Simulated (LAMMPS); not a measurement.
LAMMPS 22 Jul 2025, classical MD, Tersoff (SiO.tersoff): SiO2, 41472 atoms.

```json
{
  "task": "MD, nve",
  "potential": "Tersoff, SiO.tersoff",
  "copies_of_the_repeat_unit": "12×12×12",
  "shape (slab and sphere leave vacuum in the box)": "bulk",
  "temperature": "1500 K",
  "steps": "600",
  "timestep": "1 fs",
  "neighbor_skin": "2 Å",
  "neigh_modify": "every 1 delay 0 check yes",
  "thermo": "100",
  "newton": "on (default)",
  "atom_modify sort (bins of 2 Å where set)": "1000 (default)",
  "comm_style": "brick (default)",
  "box": "87.6 × 87.6 × 87.6 Å",
  "start": "generated ideal β-cristobalite lattice, warmed in an untimed run",
  "compared_values": "energy and forces of the first step, drift over the run"
}
```

It runs on a single node (Arm Neoverse V2, 96 cores on 1 socket, no SMT, 1 L3 cache group).

Wall times, medians of two to five repeats, each run alone on the node (launch to exit). Processes are pinned to neighbouring cores unless said otherwise. Build: PyPI wheel: MPICH, OPENMP and OPT packages. Other compilers and libraries give other times. Scratch files lie in a memory file system. A preparatory run goes ahead and isn't timed.

Started as
```bash
# ahead of the timed run: OMP_NUM_THREADS=1 mpirun -np 48 lmp -in in.warm -log none -nocite
OMP_NUM_THREADS=1 mpirun -np 32 lmp -in in.lmp -log log.lammps -nocite
```
(32 ranks, skin = 2 Å, neigh_modify = every 1 delay 0 check yes) it takes 0.94 s and 22 neighbour list builds.

Estimate the wall time with skin = 0.5 Å, neigh_modify = every 50 delay 0 check no.

About 0.76 s (3 runs within 1 %): 1.2× as fast. List entries an atom go from 25 to 8, Neigh from 0.035 to 0.0091 s and Pair from 0.69 to 0.56 s. Neighbour list builds go from 22 to 12. Energy and forces on 48 atoms at the first step are equal as printed, but there the list is still fresh. The drift of the total energy over the run is 0.099 meV an atom, against 0.084 before. The faster setting isn't safe: the checked run needed 22 builds in 600 steps even with a 2 Å skin, so within 50 unchecked steps atoms move by more than half of the 0.5 Å skin, and pairs can be missed.
